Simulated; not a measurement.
Consider SnTe in the rock salt structure (space group Fm-3m, No. 225).

```
CELL_PARAMETERS angstrom
      0.00000     3.20458     3.20458
      3.20458     0.00000     3.20458
      3.20458     3.20458     0.00000
ATOMIC_POSITIONS crystal
  Te 0.00000 0.00000 0.00000
  Sn 0.50000 0.50000 0.50000
```

Computed with DFT with PBE, PAW potentials and a 420 eV plane-wave cutoff, without spin-orbit coupling.

Base values:

| Quantity | Value |
|---|---|
| Band gap | 0.05 eV |
| Shortest interatomic distance | 3.205 Å |

Now apply this change: every Sn is replaced by In; the structure is relaxed again.

Tabulated Pauling electronegativity and covalent radius: Sn 1.96, 1.39 Å; In 1.78, 1.42 Å.

Task: Predict the new band gap and shortest interatomic distance.

Result: The band gap changes from 0.05 eV to zero; the shortest interatomic distance falls by 0.060 Å (3.205 Å → 3.145 Å).

Spin-orbit coupling, missing from the scalar runs, can matter with Te. No phonon test of stability was made. The final runs are not spin-polarised. An odd electron count without spin: InTe. A zero or small gap of SnTe can be the functional's error rather than a property of the material.
